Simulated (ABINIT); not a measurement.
# A self-consistent single point of ZrPbO₃ (P1, 5 atoms in the cell) with ABINIT

Level of theory: PBEsol, norm-conserving pseudopotentials (PseudoDojo nc-sr-04 PBEsol standard) (plane waves; ABINIT).

Input:

```
# ZrPbO3, PseudoDojo nc-sr-04 PBEsol standard
pp_dirpath "./"
pseudos "Zr.upf, Pb.upf, O.upf"
acell 3*1.0 Angstrom
rprim
         4.2089300000    0.0000000000    0.0000000000
         0.0000000000    4.2089300000    0.0000000000
         0.0000000000    0.0000000000    4.2089300000
natom 5
ntypat 3
znucl 40 82 8
typat 1 2 3 3 3
xcart
         7.9196512199    0.0906724647    0.0324830128
         4.0797518752    3.9404105673    3.9872818686
         3.9854684193    0.0038018805    0.0298185149
         7.9406411001    3.9570020376    7.9233099334
         7.8893793427    7.9155630053    3.9345566257
ecut 42
occopt 3
tsmear 0.05 eV
nband 29
kptopt 1
ngkpt 5 5 5
nshiftk 1
shiftk 0 0 0
nstep 80
tolvrs 1.0e-11
prtwf 0
prtden 0
prtvol 1
```

The program printed (abridged):

```
 Symmetries : space group P1 (#  1); Bravais aP (primitive triclinic)

 -outvars: echo values of preprocessed input variables --------
            acell      1.8897261329E+00  1.8897261329E+00  1.8897261329E+00 Bohr
             ecut      4.20000000E+01 Hartree
              ixc     -116133
         kptrlatt        5    0    0      0    5    0      0    0    5
          kptrlen      3.97686251E+01
            natom           5
            nband          29
            ngfft          48      48      48
             nkpt          63
            nstep          80
             nsym           1
           ntypat           3
           occopt           3
            rprim      4.2089300000E+00  0.0000000000E+00  0.0000000000E+00
                       0.0000000000E+00  4.2089300000E+00  0.0000000000E+00
                       0.0000000000E+00  0.0000000000E+00  4.2089300000E+00
          spgroup           1
           tolvrs      1.00000000E-11
           tsmear      1.83746627E-03 Hartree
            typat      1  2  3  3  3
             xred      9.9571599565E-01  1.1399999944E-02  4.0839999810E-03
                       5.1293599776E-01  4.9541699784E-01  5.0130999781E-01
                       5.0108199781E-01  4.7799999296E-04  3.7489999784E-03
                       9.9835499563E-01  4.9750299783E-01  9.9617599564E-01
                       9.9190999567E-01  9.9520199565E-01  4.9468099784E-01
            znucl       40.00000   82.00000    8.00000

== DATASET  1 ==================================================================

 Real(R)+Recip(G) space primitive vectors, cartesian coordinates (Bohr,Bohr^-1):
 R(1)=  7.9537250  0.0000000  0.0000000  G(1)=  0.1257273  0.0000000  0.0000000
 R(2)=  0.0000000  7.9537250  0.0000000  G(2)=  0.0000000  0.1257273  0.0000000
 R(3)=  0.0000000  0.0000000  7.9537250  G(3)=  0.0000000  0.0000000  0.1257273
 Unit cell volume ucvol=  5.0316650E+02 bohr^3
 Angles (23,13,12)=  9.00000000E+01  9.00000000E+01  9.00000000E+01 degrees

 getcut: wavevector=  0.0000  0.0000  0.0000  ngfft=  48  48  48
         ecut(hartree)=     42.000   => boxcut(ratio)=   2.06862

12 -116133 2 -1 1604                          pspcod,pspxc,lmax,lloc,mmax
     nproj     2     2     2     0

12 -116133 3 -1 1672                          pspcod,pspxc,lmax,lloc,mmax
     nproj     3     2     2     1

12 -116133 2 -1 936                           pspcod,pspxc,lmax,lloc,mmax
     nproj     2     2     1     0

   3.25971835E+03                                ecore*ucvol(ha*bohr**3)

 newkpt: prtvol=0 or 1, do not print more k-points.
_setup2: Arith. and geom. avg. npw (full set) are    6539.912    6539.874

--- !BeginCycle
solver: {iscf: 7, nstep: 80, nline: 4, wfoptalg: 0, }
tolerances: {tolvrs: 1.00E-11, }
...

     iter   Etot(hartree)      deltaE(h)  residm     vres2
 ETOT  1  -169.37943860030    -1.694E+02 2.416E-01 1.858E+03
 ETOT  2  -169.34344786099     3.599E-02 1.419E-01 2.132E+03
 ETOT  3  -169.98792085511    -6.445E-01 2.000E-02 1.986E+02
 ETOT  4  -170.03350971116    -4.559E-02 1.563E-02 3.861E+00
 ETOT  5  -170.03354889162    -3.918E-05 8.448E-03 4.460E+00
 ETOT  6  -170.03436770602    -8.188E-04 9.700E-03 1.942E-01
   [... 5 lines left out ...]
 ETOT 12  -170.03440777938    -5.923E-10 6.911E-04 9.879E-08
 ETOT 13  -170.03440777938    -3.666E-12 2.047E-04 5.534E-09
 ETOT 14  -170.03440777938    -3.695E-13 2.562E-04 1.412E-09
 ETOT 15  -170.03440777938    -5.684E-13 1.211E-04 8.579E-11
 ETOT 16  -170.03440777938     2.103E-12 9.271E-05 4.818E-12

 At SCF step   16       vres2   =  4.82E-12 < tolvrs=  1.00E-11 =>converged.

 Cartesian components of stress tensor (hartree/bohr^3)
  sigma(1 1)=  2.50989482E-04  sigma(3 2)=  1.04183072E-06
  sigma(2 2)=  2.40417883E-04  sigma(3 1)= -1.07923612E-06
  sigma(3 3)=  2.48811304E-04  sigma(2 1)=  1.28098933E-06

 ----iterations are completed or convergence reached----

 reduced coordinates (array xred) for    5 atoms
       0.995715995646      0.011399999944      0.004083999981
       0.512935997761      0.495416997836      0.501309997811
       0.501081997812      0.000477999993      0.003748999978
       0.998354995632      0.497502997827      0.996175995645
       0.991909995671      0.995201995653      0.494680997837
 cartesian forces (eV/Angstrom) at end:
    1      0.25169878901875    -0.43609004301075    -0.21218388364419
    2      0.11158818183933     0.10333490829459     0.02600437928677
    3     -0.22827210088717     0.01467991257270    -0.09231337997967
    4     -0.07602640983451     0.28855353133066    -0.07053237345632
    5     -0.05898846013639     0.02952169081279     0.34902525779341
 frms,max,avg= 2.0056391E-01 4.3609004E-01   1.401E-04  2.621E-04  1.722E-04 e/A
 length scales=  1.889726132886  1.889726132886  1.889726132886 bohr
              =  1.000000000000  1.000000000000  1.000000000000 angstroms
 Fermi (or HOMO) energy (hartree) =   0.23800   Average Vxc (hartree)=  -0.41391
 Eigenvalues (hartree) for nkpt=  63  k points:
 kpt#   1, nband= 29, wtk=  0.00800, kpt=  0.0000  0.0000  0.0000 (reduced coord)
  -1.53862   -0.73727   -0.73685   -0.73663   -0.41841   -0.40549   -0.40523   -0.38834
  -0.38829   -0.38825   -0.38084   -0.38068   -0.04379    0.09831    0.09851    0.09869
   0.15320    0.15353    0.15403    0.17070    0.17162    0.17207    0.32061    0.32201
   0.32320    0.41259    0.41392    0.41418    0.45409
      occupation numbers for kpt#   1
   2.00000    2.00000    2.00000    2.00000    2.00000    2.00000    2.00000    2.00000
   2.00000    2.00000    2.00000    2.00000    2.00000    2.00000    2.00000    2.00000
   2.00000    2.00000    2.00000    2.00000    2.00000    2.00000    0.00000    0.00000
   0.00000    0.00000    0.00000    0.00000    0.00000
 prteigrs : prtvol=0 or 1, do not print more k-points.

--- !EnergyTerms
comment             : Components of total free energy in Hartree
kinetic             :  8.17127180799812E+01
hartree             :  3.09228194649901E+01
xc                  : -4.16190722036988E+01
Ewald energy        : -1.25736418875471E+02
psp_core            :  6.47840898417093E+00
local_psp           : -1.09181831649017E+02
non_local_psp       : -1.26110315803353E+01
internal            : -1.70034407779380E+02
'-kT*entropy'       : -4.54020572496192E-14
total_energy        : -1.70034407779380E+02
total_energy_eV     : -4.62687153949249E+03
band_energy         : -1.16846058203821E+01
...

-Cartesian components of stress tensor (GPa)         [Pressure= -7.2593E+00 GPa]
- sigma(1 1)=  7.38436428E+00  sigma(3 2)=  3.06517129E-02
- sigma(2 2)=  7.07333713E+00  sigma(3 1)= -3.17522177E-02
- sigma(3 3)=  7.32028007E+00  sigma(2 1)=  3.76880008E-02

 Calculation completed.
```

The run converged in 16 iterations.

The starting cell comes from a database of computed structures (which also holds hypothetical and non-ambient phases and stackings), without a prior relaxation at this level. Its atoms were displaced at random from the sites of space group no. 221. With a pressure of about -7 GPa the cell is away from its equilibrium volume at this level.

Cost on one core of a shared machine: roughly 20 min.
